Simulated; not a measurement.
Cell and atoms of molten Si24O18C12N12H6: The frame is taken from the liquid, at a set temperature of 3100 K (mean kinetic temperature of the stretch 3303 K), run with the CHGNet potential and a short-range wall. O and N atoms were pushed apart under 1.9 Å during the dynamics, to hinder bonds among them. The volume is set by the preparation, not predicted. It is a model cell: composition and starting density were chosen by hand, and all elements were melted together. Levels lie close to the Fermi energy in this frame, and no moments were tried. The stretch lasted under a few ps.

```
C2HN2O3Si4
1.0
    9.81276     0.00000     0.00000
    0.00000     9.81276     0.00000
    0.00000     0.00000     9.81276
Si O C N H
24 18 12 12 6
Direct
  0.34684   0.88860   0.25666
  0.24827   0.74229   0.92922
  0.42352   0.23670   0.05909
  0.60655   0.09348   0.02241
  0.58234   0.30005   0.84635
  0.90522   0.59144   0.56839
  0.48312   0.35740   0.55271
  0.17527   0.21043   0.83387
  0.11615   0.28075   0.54839
  0.93458   0.11082   0.52840
  0.18539   0.52843   0.61043
  0.71763   0.18603   0.39411
  0.49571   0.93424   0.56609
  0.98147   0.99787   0.28858
  0.16811   0.18183   0.12642
  0.45804   0.84454   0.79424
  0.75476   0.47773   0.21556
  0.45577   0.65070   0.47033
  0.26766   0.37323   0.32190
  0.88394   0.36343   0.86279
  0.24299   0.98497   0.55078
  0.86168   0.82675   0.74044
  0.60257   0.88683   0.29380
  0.15765   0.63342   0.17498
  0.47773   0.36687   0.97567
  0.01223   0.24454   0.86020
  0.26048   0.74886   0.10478
  0.61940   0.00487   0.44404
  0.28127   0.92606   0.68746
  0.49250   0.39832   0.71149
  0.90294   0.45610   0.66250
  0.66123   0.23786   0.53798
  0.10728   0.35141   0.39662
  0.50992   0.50393   0.43860
  0.21545   0.16864   0.64023
  0.95807   0.30687   0.11377
  0.52253   0.77905   0.65292
  0.11610   0.03003   0.18911
  0.26644   0.54322   0.29689
  0.05369   0.63961   0.56433
  0.14851   0.37039   0.70918
  0.88168   0.74198   0.61160
  0.85506   0.84313   0.14830
  0.98867   0.20727   0.16191
  0.97949   0.06223   0.75366
  0.35436   0.03971   0.38267
  0.87122   0.04314   0.68783
  0.90087   0.51748   0.96209
  0.34498   0.29500   0.45710
  0.74960   0.58238   0.33270
  0.08499   0.55304   0.95998
  0.67895   0.70675   0.35156
  0.32264   0.16414   0.41965
  0.08669   0.00373   0.45246
  0.72758   0.88588   0.84401
  0.31245   0.26583   0.19619
  0.19565   0.50869   0.90358
  0.31537   0.64509   0.60793
  0.25676   0.17154   0.97351
  0.80986   0.56596   0.04866
  0.82813   0.03506   0.36560
  0.08570   0.01670   0.82389
  0.74850   0.25734   0.88646
  0.74115   0.89507   0.12254
  0.95724   0.79758   0.21328
  0.45084   0.80481   0.40680
  0.11382   0.91997   0.37964
  0.27269   0.75228   0.56820
  0.70442   0.11849   0.13531
  0.66647   0.82209   0.90760
  0.77559   0.97479   0.22390
  0.71286   0.97267   0.79048
```

Method: PBE, scalar-relativistic without spin-orbit coupling (plane waves to 420 eV, PAW). Sampling: the zone centre alone; Fermi-Dirac width 0.1 eV; no spin polarisation. One k-point is coarse where levels lie close to the Fermi energy, as here: forces can move by some tenths of an eV/Å on a denser mesh.

Problem. What static pressure (without the ions' kinetic part) does the frame have on this sampling and cutoff?

Solution. 4.04 GPa

Problem. Give the DFT forces beside those of the CHGNet potential, and the mean absolute difference of the components.

Solution. 
```csv
atom,Fx,Fy,Fz,Fx CHGNet,Fy CHGNet,Fz CHGNet
Si1,1.43,1.05,1.40,1.90,1.41,1.74
Si2,-1.18,-0.32,-0.87,0.41,-0.81,-1.04
Si3,-2.02,-1.35,0.20,-2.23,-0.73,0.23
Si4,-0.66,-0.01,-0.77,1.18,0.43,0.35
Si5,-0.49,-0.32,0.28,-0.42,1.23,-0.54
Si6,-3.43,-4.94,-1.09,-3.17,-4.54,-1.04
Si7,3.64,0.48,-1.32,3.54,0.84,-0.75
Si8,-2.71,-2.39,-3.42,-1.77,-1.62,-3.26
Si9,-0.24,-0.81,1.47,0.69,0.34,2.02
Si10,0.90,-2.08,-0.67,0.15,-0.75,-2.30
Si11,-1.12,0.72,0.17,-1.70,0.27,1.04
Si12,-0.85,-0.85,-1.65,-0.22,-1.71,-0.24
Si13,1.57,0.53,-2.28,1.02,0.73,-2.36
Si14,1.92,0.65,-0.69,0.87,-0.41,-0.64
Si15,2.47,-2.65,0.07,0.95,-1.20,-0.03
Si16,-1.08,1.26,0.87,-2.44,0.37,0.54
Si17,1.01,-6.80,-8.43,0.61,-3.38,-5.54
Si18,-1.65,0.26,3.45,-0.75,-0.36,2.02
Si19,-1.84,2.83,-0.78,-1.91,2.21,-1.06
Si20,0.56,-1.59,-2.02,1.08,-1.23,-2.64
Si21,-2.13,4.62,-2.88,-1.03,3.92,-2.36
Si22,0.20,4.61,3.89,-0.29,4.27,2.89
Si23,-0.59,-1.97,1.89,0.05,-1.66,1.96
Si24,-1.33,-1.75,1.04,-0.61,-1.49,1.00
O25,1.12,1.31,-1.36,1.06,0.28,-1.28
O26,-1.50,3.30,0.84,-1.89,3.15,1.16
O27,0.76,-0.67,-1.21,0.17,-0.08,-0.77
O28,-1.70,-2.04,-0.48,-1.95,-1.90,0.20
O29,1.50,-3.31,3.34,2.68,-2.93,3.69
O30,1.18,-0.95,0.99,1.31,-1.29,1.02
O31,-1.27,-0.72,1.44,-1.53,-0.48,1.46
O32,-2.61,2.45,1.22,-2.11,2.09,0.68
O33,-0.20,-0.06,-1.62,-0.01,0.18,-0.28
O34,0.32,-3.03,2.00,-0.01,-2.93,1.63
O35,0.12,-1.84,0.70,-0.19,-1.72,0.49
O36,-5.13,7.77,-2.72,-2.16,5.91,-2.35
O37,1.52,-0.99,-1.48,1.31,0.29,-0.72
O38,2.47,-2.04,-0.93,2.25,-1.95,-0.32
O39,0.16,0.04,-1.19,-0.35,-0.19,-1.10
O40,8.66,-2.42,-0.68,8.39,-2.36,-1.02
O41,0.58,2.60,-2.26,0.46,2.34,-3.83
O42,-4.57,2.29,-1.30,-4.39,2.71,-0.37
C43,2.68,-1.95,1.55,4.07,-3.85,1.22
C44,0.95,-3.60,3.05,-0.21,-3.61,2.87
C45,7.37,-4.37,6.19,6.77,-3.64,5.52
C46,-1.16,1.53,2.00,-1.02,-0.48,0.15
C47,-3.78,-1.33,-3.27,-2.99,-2.26,-2.45
C48,-0.74,2.02,1.86,-2.04,1.54,2.08
C49,1.74,-0.81,2.43,1.23,-0.87,1.69
C50,-2.12,11.99,8.99,-2.18,8.64,6.09
C51,2.46,-0.79,-0.34,3.79,-1.37,-0.68
C52,2.41,-2.56,-1.35,1.98,-2.78,-1.00
C53,2.63,-2.00,-1.38,1.49,-1.00,-0.22
C54,-1.38,-0.18,1.17,-2.33,-0.37,0.75
N55,0.61,-3.55,0.35,0.80,-2.68,-0.19
N56,-1.68,0.71,-0.97,-0.34,0.64,-1.24
N57,-3.22,2.15,1.89,-3.85,3.96,2.75
N58,0.31,1.85,-3.00,-0.02,2.48,-3.03
N59,2.53,0.72,0.93,1.90,0.64,1.13
N60,2.39,-1.75,-1.06,2.44,-1.84,-1.47
N61,1.20,1.04,-0.26,2.03,1.76,0.14
N62,-3.09,3.25,-2.37,-3.03,2.42,-1.89
N63,-1.48,2.23,-1.01,-2.21,1.00,-0.52
N64,0.36,0.74,1.48,0.26,1.29,2.02
N65,-1.30,3.05,-0.62,-2.48,3.38,-1.51
N66,-1.08,1.58,-0.20,-1.04,1.27,-0.54
H67,0.32,-0.94,0.36,0.42,-1.27,0.20
H68,0.61,-3.20,1.69,0.68,-3.19,1.63
H69,-0.06,0.75,0.12,-0.72,0.27,-0.45
H70,0.84,1.60,-1.01,0.76,1.44,-1.13
H71,-0.96,-0.11,-0.78,-1.68,0.47,-0.84
H72,-1.15,1.05,0.37,-1.43,0.76,0.64
```
(forces in eV/Å)
Mean absolute difference 0.614 eV/Å against an r.m.s. DFT component of 2.46 eV/Å.
